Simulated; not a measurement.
# NiO: Sn on a Ni site, symmetric start

Consider an 8-atom supercell of NiO in the rock salt structure (space group Fm-3m, No. 225; a = 4.1172 Å; ferromagnetic) at its relaxed geometry.

Now apply this change: a neutral Sn on a Ni site, symmetric start, atoms relaxed at fixed cell.

The values are results of plane-wave PAW DFT at the PBEsol level (unnamed code 420 eV), no spin-orbit coupling, earlier PAW set, not measurements. Γ-centred 8×8×8 mesh, Fermi–Dirac width 0.05 eV.

```tsv
quantity	base	changed	shift
pressure	0.0 GPa	37.0 GPa	+37.0 GPa
energy gained by relaxation	–	0.00 eV	–
largest displacement of a host atom from its site in the perfect cell	–	0.00 Å	–
mean distance from the defect site to its nearest host atoms	3.89 bohr	3.89 bohr	0.00 bohr
```

In so small a cell the defect repeats every few ångströms: this is an ordered compound, not a dilute defect. The defect started on the symmetric site and kept its symmetry, which in this cell holds every atom in place: the zero displacement and relaxation energy follow from symmetry and don't show that Sn fits the site. It may sit on a saddle. No Hubbard U is applied and the magnetic state is the run's own (Ni3SnO4 magnetic; NiO ferromagnetic); both cells come out metallic. Other magnetic orders were not tried and can change this. In its common phase, real NiO is an antiferromagnetic insulator at low temperature. The defect cell is spin-polarised and ends with 2.6 μB, a fractional moment that hangs on the mesh and smearing.
